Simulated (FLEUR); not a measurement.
FLEUR run on a (001) slab of Re (cut from a hypothetical double-hcp parent, stacked ABAC, of space group no. 194, not from rhenium's stable hcp phase; 4 atoms in the cell): self-consistent single point.

Computed with PBE, all-electron FLAPW (FLEUR, film geometry), scalar-relativistic valence.

```yaml
crystal:
  lattice:
    - [2.73873, 0.00000, 0.00000]
    - [-1.36936, 2.37181, 0.00000]
    - [0.00000, 0.00000, 16.70410]
  atoms:
    - { symbol: Re, position: [0.00000, 0.00000, 0.70067] }
    - { symbol: Re, position: [0.00000, 0.00000, 0.43311] }
    - { symbol: Re, position: [0.33333, 0.66667, 0.29933] }
    - { symbol: Re, position: [0.66667, 0.33333, 0.56689] }
```

Reference input (self-consistent single point, DFT, PBE, all-electron FLAPW (FLEUR, film geometry), scalar-relativistic valence): Kmax = 4.4 1/bohr; GmaxXC = 17.6 1/bohr; xcFunctional = pbe; jspins = 1; l_soc = F; mode = gauss; fermiSmearingEnergy = 0.00999582 Htr; mesh (inpgen div1-3) = 7 7 1; inpgen gamma flag = false; Gmax = 17.6 1/bohr; numbands = 0; maxIterBroyd = 15. This run's input differs from it in these lines:

```diff
@@ -36,3 +36,3 @@
    <cell>
-      <bzIntegration valenceElectrons="60.0" mode="gauss" fermiSmearingEnergy="0.00999582">
+      <bzIntegration valenceElectrons="60.0" mode="gauss" fermiSmearingEnergy="0.00183747">
          <kPointListSelection listName="default-1"/>
```

Output, abridged:

```
 Iteration:     1   Distance:      18.67536266 me/bohr^3
 Iteration:     2   Distance:      16.25138571 me/bohr^3
 Iteration:     3   Distance:      10.88789193 me/bohr^3
 Iteration:     4   Distance:       6.93705967 me/bohr^3
 Iteration:     5   Distance:       4.05952861 me/bohr^3
   [... 40 lines left out ...]
 Iteration:    46   Distance:       0.00002195 me/bohr^3
 Iteration:    47   Distance:       0.00001510 me/bohr^3
 Iteration:    48   Distance:       0.00001350 me/bohr^3
 Iteration:    49   Distance:       0.00000958 me/bohr^3
 Reset of history
 Run finished successfully
 Stop message:
   Structural relaxation: new displacements generated

[file out, last iteration]
             iter=     50
[...]
          vacuum :                            -0.0213143252
 9990nmzxy=  100
 9992nmzdiff=  153
 9992nmzdiff=  153
          vacuum :                            -0.1168231088
          total density-effective poten   -1.1678239233E+05
          vacuum :                            -0.0807590616
          total charge density-energy d   -1.3329444022E+03
 Updated energy parameters for spin:           1
[...]
 fermi energy and band-weighting factors:

[...]
FERMIE:
          first approx. to ef    (T=0)  :  -0.182042 htr   (energy of the highest occ. eigenvalue)
          number of occ. states  (T=0)  :        242
          first approx. to seigv (T=0)  : -74.269823 htr
   [... lines left out ...]
          total moment                 =     0.00000
 Direct bandgap for spin            1 :    1.5345432353178534E-002  Htr
 ---->    free energy=                    -66872.0418354972 htr
   [... lines left out ...]
 TOTAL FORCE FOR ATOM TYPE=  2  X=  0.000   Y=  0.000   Z= -2.111
                       FX_TOT= 0.000000 FY_TOT= 0.000000 FZ_TOT=-0.035942
 TOTAL FORCE FOR ATOM TYPE=  3  X=  2.588   Y= -1.494   Z= -6.334
                       FX_TOT= 0.000000 FY_TOT= 0.000000 FZ_TOT= 0.019842
 TOTAL FORCE FOR ATOM TYPE=  4  X= -2.588   Y=  1.494   Z=  2.111
                       FX_TOT= 0.000000 FY_TOT= 0.000000 FZ_TOT= 0.035055
```

The run converged in 49 iterations. FLEUR gives forces in its relaxation mode, with a further iteration, so its stop message speaks of a relaxation. Against the reference run the total energy drops by 9.5 meV/atom and the largest force goes from 1.629 to 1.848 eV/Å. With Gaussian smearing FLEUR sets the entropy term to zero, so the log's "free energy" is the internal energy, and the drop is one of internal energy. The 7 × 7 × 1 mesh wasn't tested for convergence, and both changes can depend on it.

The starting cell comes from a database of computed structures (which also holds hypothetical and non-ambient phases and stackings), without a prior relaxation at this level. The slab is cut from that crystal, and its faces are unrelaxed. Its lattice was rescaled in the plane by a random factor within 2.5 % of one. Spin-orbit coupling is off. Spin polarisation is off. Values depend on the basis (sphere radii, cutoffs, local orbitals), which need not be converged. Forces in this geometry exceed 1 eV/Å. The log's line on a gap gives a spacing of levels on this mesh, which the program prints for metals too.

Cost on one core of a shared machine: roughly 9 min.
